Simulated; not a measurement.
System: cubic perovskite BaHfO3. Method: PBEsol (PAW).

Numerical settings: plane-wave cutoff 560 eV, 6×6×6 k mesh, perturbation theory, scalar-relativistic PAW data made under PBE.

The cell has the measured lattice: a = 4.171 Å, b = 4.171 Å, c = 4.171 Å, α = 90.00°, β = 90.00°, γ = 90.00°.

Task: Estimate the electronic dielectric constant ε∞ that the calculation returns.

Result: 
* **electronic dielectric constant ε∞**: 4.76

Note: the cell isn't this level's own, so it is under some stress, which shifts stiffness and frequencies.

Spin–orbit coupling is not included.

It cost roughly 9 core-minutes of CPU time.
